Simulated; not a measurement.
Base system: Ag₂O (space group Pn-3m, No. 224; a = 4.812 Å). Axes: x, y, z lie along the cube axes.

The values are results of PBE, no SOC, not measurements.

For the base:

| Quantity | Result |
|---|---|
| Pressure | 0.0 GPa |

Now apply this change: tensor shear ε_xy = +0.67 % (engineering shear γ = 0.0134), atoms relaxed at fixed cell.

Problem. What does the calculation give for the largest internal atomic displacement and pressure after the change?

Solution. The largest internal atomic displacement is 0.014 Å; the pressure (mean of the normal stresses, compression positive) stays 0.0 GPa.

A case with no gap was solved on a k-mesh chosen for an insulator, which is coarse for it. The cells carry an imposed strain or load. Whether these cells are dynamically stable was not tested. No Hubbard U is applied, and correlation can decide whether such a compound is a metal. All final runs are without spin polarisation.
